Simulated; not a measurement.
A periodic model of amorphous Ge24S48:

```xyz
72
Lattice="12.6311 0.4668 0.1699 0.4668 12.0774 0.3507 0.1699 0.3507 13.0123" Properties=species:S:1:pos:R:3 pbc="T T T"
Ge     5.3778    12.0494     6.7324
Ge     2.5763     1.9662     7.9817
Ge     0.6015     4.8943     8.1185
Ge     2.7589     6.5302     9.3662
Ge     2.5793    10.1513     8.4562
Ge     1.1284    10.8467     1.8152
Ge     6.1856     1.4116    12.0804
Ge    12.7265    11.9688     6.7678
Ge     9.3610    11.5828    11.3595
Ge     9.3316     2.8527    11.5457
Ge    11.4069     3.9664     1.0631
Ge    10.7943    11.9756     4.1494
Ge    10.4628     6.4996    11.0468
Ge     8.2886     1.4285     7.6436
Ge     8.7702     8.6150     9.1977
Ge     4.2826     9.3366     2.9206
Ge     6.2612     6.4693    10.8536
Ge     3.1602     5.2781     2.4037
Ge     5.1726     3.5866     1.2323
Ge     5.5026     7.3863     0.6802
Ge    12.2972     5.8490     3.1178
Ge    11.7386     9.2528     3.9066
Ge     5.5528     8.9495     6.0498
Ge     2.7289     0.5368    12.8266
S     10.7640     9.8430    11.8605
S      6.9547     7.3083     6.6142
S     11.1926     8.0186     9.2013
S     12.2897     1.9181     0.9142
S      6.5403     8.5497     2.1570
S      8.5101     1.1893     3.9787
S      2.0418    12.0479     9.4091
S     10.9872     4.0338     3.2682
S     10.6041     2.9799     9.6698
S      0.7492     1.4895    11.9417
S      2.9015    10.4396    12.9691
S      0.4496     2.8836     7.2206
S     10.8741     7.2213     4.1442
S      9.8678     0.9119    12.4803
S     10.5011    10.5035     2.4806
S      4.0816     1.7478    11.4559
S      4.7764     5.4336     9.5836
S      1.2139     5.1514    10.2959
S      3.3160     7.3436     1.4023
S     12.3234     0.7781     4.0834
S      1.5779     9.6408     6.5895
S      9.2084     2.1324     5.6827
S      8.7502     8.2596     6.8691
S      3.0405     3.8418     0.6434
S      8.2075     6.2061     9.7710
S      1.6457     5.1564     4.0250
S      4.9677    10.1471     8.0558
S      3.0761     1.0056     5.7964
S     10.9831    10.3901     5.8337
S      7.2019     2.9424    10.7861
S      9.5327     4.5112    13.0814
S      6.2919     1.6702     1.2507
S      6.5678     5.6577    13.0833
S      6.4398    10.8436     5.1325
S      4.0205     7.9385     4.9094
S      2.3114     6.0981     7.2269
S     11.2126     6.3584     7.8863
S      2.5548     0.3315     2.0077
S      7.2093    11.3569    12.0030
S      9.6664     8.2346    12.5189
S      9.1897     3.4589     8.2778
S      5.7312     8.5073    11.5729
S      2.5037     8.6113    10.1474
S     12.6046     5.9085     0.8774
S      9.7368    11.7783     9.0907
S      1.2235     8.8093     3.1909
S      6.0251     1.5243     7.6149
S      5.1590     4.5906     3.2310
```

Method: PBE, scalar-relativistic without spin-orbit coupling (plane waves to 420 eV, PAW).

A CHGNet melt-quench gave the starting glass, which DFT then relaxed. The hot cell started wider than the set density and was brought back towards it in steps. It is the lowest in DFT energy of 4 quenches. It is a model cell: composition and starting density were chosen by hand, and all elements were melted together. No dispersion term was used. Its density started from a set value of 2.75 and ended at 2.75 g/cm³. The simulated quench (nominally 86 K/ps over its main leg) is rapid and tends to freeze in more defects than a deposited or slowly cooled glass has. Values belong to this one cell and scatter from quench to quench. The volume was held where the preparation left it and the shape relaxed, at a PBE pressure of 0.8 GPa. Stress components on the final sampling reach 0.8 GPa.

Cut-offs for bonds: Ge-Ge 2.85 Å, Ge-S 2.76 Å, S-S 2.39 Å.

Give the coordination numbers, mean bond lengths and angles.


| Quantity | Value |
|---|---|
| Mean coordination of Ge | 3.75 (6 with 3, 18 with 4) |
| Mean coordination of S | 2.12 (42 with 2, 6 with 3) |
| Mean Ge-S bond | 2.309 Å (spread 0.110 Å, 90 counted) |
| Mean S-S bond | 2.065 Å (spread 0.025 Å, 6 counted) |
| Bond angle at Ge | mean 106.9°, spread 10.4° |
| Bond angle at S | mean 97.7°, spread 13.4° |

Which atoms depart from the most common coordination of their element?

Ge2 has 3 (S36 2.44 Å, S52 2.44 Å, S31 2.48 Å); Ge6 has 3 (S70 2.46 Å, S62 2.51 Å, S35 2.57 Å; Ge24 at 2.89 Å just beyond); Ge8 has 3 (S45 2.38 Å, S44 2.50 Å, S53 2.53 Å); Ge13 has 3 (S64 2.41 Å, S27 2.50 Å, S49 2.61 Å); Ge15 has 3 (S47 2.36 Å, S27 2.49 Å, S49 2.54 Å); Ge16 has 3 (S59 2.45 Å, S29 2.51 Å, S43 2.69 Å); S27 has 3 (S61 2.12 Å, Ge15 2.49 Å, Ge13 2.50 Å); S43 has 3 (Ge18 2.30 Å, Ge20 2.30 Å, Ge16 2.69 Å); S49 has 3 (Ge17 2.24 Å, Ge15 2.54 Å, Ge13 2.61 Å); S51 has 3 (Ge1 2.35 Å, Ge23 2.41 Å, Ge5 2.42 Å); S53 has 3 (Ge12 2.32 Å, Ge22 2.36 Å, Ge8 2.53 Å); S57 has 3 (Ge20 2.34 Å, Ge17 2.39 Å, Ge19 2.41 Å).
